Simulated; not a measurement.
The starting structures come from a database of crystals and need not be the phases stable at ambient conditions.

 Where the default PAW files enter, the runs use the earlier of the program's two default sets.

```
CELL_PARAMETERS angstrom
      3.90929     0.00000     0.00000
      0.00000     5.52212     0.00000
      0.00000     0.00000     3.90929
ATOMIC_POSITIONS crystal
  Zn 0.00000 0.23694 0.50000
  Zn 0.50000 0.76306 0.00000
  Se 0.00000 0.50000 0.00000
  S  0.50000 0.00000 0.50000
```

Space group of this cell: P-4m2. The cell is taken as given.

The numbers are results of r2SCAN (plane waves, PAW), not measurements.

The current runs along the normal of the first two printed vectors; no spin-orbit coupling. Scaled by the factor s: both lengths across the current (ions clamped). Meshes 8×6×8 and 8×6 across the current in all rows.

| s | mean pressure (GPa) | slowest mid-gap decay constant κ (1/Å) |
|---|---|---|
| 0.98 | 3.2 | 0.151 |
| 1.00 | 0.1 | 0.142 |
| 1.02 | -2.5 | ? |

**Question.** Take the slope of the slowest mid-gap decay constant κ against ln s from the two given rows, extrapolate to s = 1.02, and say what the run there gives.

**Answer.** Slope = (0.151 − 0.142) / ln 0.98 = -0.445 1/Å. The line gives 0.142 + (-0.445) × ln 1.02 = 0.133 1/Å. The run gives 0.134 1/Å, which agrees with the line: κ is read on an energy grid with steps of about 0.12 eV, and that and the rounding blur it by about as much as the two values differ. These rows show no curvature.
